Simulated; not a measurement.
## Response to strain in MgSe

Consider MgSe in the rock salt structure (space group Fm-3m, No. 225; a = 5.472 Å). Axes: x, y, z lie along the cube axes.

Strains are applied to the cell and any free atomic positions relax; under biaxial strain the out-of-plane vector relaxes too.

All numbers come from Kohn–Sham DFT with the r2SCAN functional, run with PAW and 500 eV plane waves, no SOC.

Notes on the quantities. pressure: mean of the normal stresses, compression positive.

| change | pressure | band gap | shortest interatomic distance |
|---|---|---|---|
| base | 0.00 GPa | 2.48 eV | 2.736 Å |
| biaxial strain +1.48 %, plane normal [001], relaxed out of plane | -1.25 GPa | 2.34 eV | 2.713 Å |
| biaxial strain +2.61 %, plane normal [001], relaxed out of plane | -2.05 GPa | 2.24 eV | 2.696 Å |
| biaxial strain −4.10 %, plane normal [111], relaxed out of plane | 4.70 GPa | 2.28 eV | 2.682 Å |
| isotropic strain −4.33 % | 11.52 GPa | 2.70 eV | 2.618 Å |
| isotropic strain −1.32 % | 2.86 GPa | 2.55 eV | 2.700 Å |
| isotropic strain +5.85 % | -7.97 GPa | 2.17 eV | 2.896 Å |
| uniaxial strain ε_yy = +3.05 % | -1.76 GPa | 2.29 eV | 2.736 Å |
| uniaxial strain ε_zz = +0.85 % | -0.54 GPa | 2.42 eV | 2.736 Å |
| tensor shear ε_yz = −3.66 % | 0.11 GPa | 1.94 eV | 2.736 Å |

Gaps are Kohn–Sham eigenvalue differences; semilocal functionals usually give less than the measured gap. No phonon test of stability was made.
